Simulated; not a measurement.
## Polytypes of La

Each stacking of close-packed layers was relaxed in full (another structure type may lie lower); h and c name layers with hexagonal and cubic neighbours, and n counts the layers along c. The k-point meshes leave errors of the order of half a meV per atom in these differences.

The numbers are results of PBE (plane waves to 420 eV, PAW), not measurements. No spin–orbit coupling.

```
polytype (h, c layers)  hexagonality (%)  space group  a (Å)  c/(n a)  E − E(3C), PBE (meV/atom)
----------------------  ----------------  -----------  -----  -------  -------------------------
24R (hccccchc)                        25         R-3m  3.754   0.8100                         -2
15R (hcchc)                           40         R-3m  3.761   0.8073                         -3
24R (hcchhchc)                        50          R3m  3.765   0.8072                          0
4H (hchc)                             50     P6_3/mmc      ?   0.8034                         -4
12R (hcch)                            50         R-3m  3.760   0.8117                         +6
21R (hcchhhc)                         57          R3m  3.766   0.8089                         +6
9R (hch)                              67         R-3m  3.777   0.8025                         +3
```

Task: Some entries are withheld; supply them.

Result: 
- 4H (hchc), a (Å): 3.769
